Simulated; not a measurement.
CH4 on the (0001) surface of beta Si3N4 (outer Si closed by NH2 and outer N by H; a constructed slab, bottom: 4 N + 3 Si), one in a cell of 51 Å², energies for each. Energies are against CH4(g), without zero-point or thermal terms; each row is named by its start (#2, #3: further inequivalent places of a kind).

Host crystal: beta Si3N4, with a band gap (PBE, scalar-relativistic without spin-orbit coupling).

Method: PBE with D3(BJ) dispersion (plane waves to 420 eV, PAW).

Set-up: 57 atoms, 9.0 Å thick at the start with caps and adatoms under the adsorbate (thin: gaps and levels are the slab's own); mesh 3x3x1; 0.01 eV smearing; dipole correction on; 26 atoms held, the rest relaxed; each run with such symmetry as its start has; no spin, no spin-orbit, no U.

A negative adsorption energy means that the adsorbate is more stable on the surface than in its reference. Starts that drift may end in the same place. Heights count from the host atoms within 0.3 Å of the top one.

| starting site | E_ads (eV) | height (Å) | nearest host atom (Å) | bonded to | change of the vacuum step (eV) | lateral drift (Å) |
|---|---|---|---|---|---|---|
| top H | -0.13 | 2.27 | H 2.66 | none within bonding distance | -0.09 | 1.3 |
| top H #2 | -0.15 | 1.85 | H 2.88 | none within bonding distance | 0.05 | 1.3 |
| hollow H-H-H | -0.13 | 1.99 | H 2.85 | none within bonding distance | 0.02 | 0.4 |
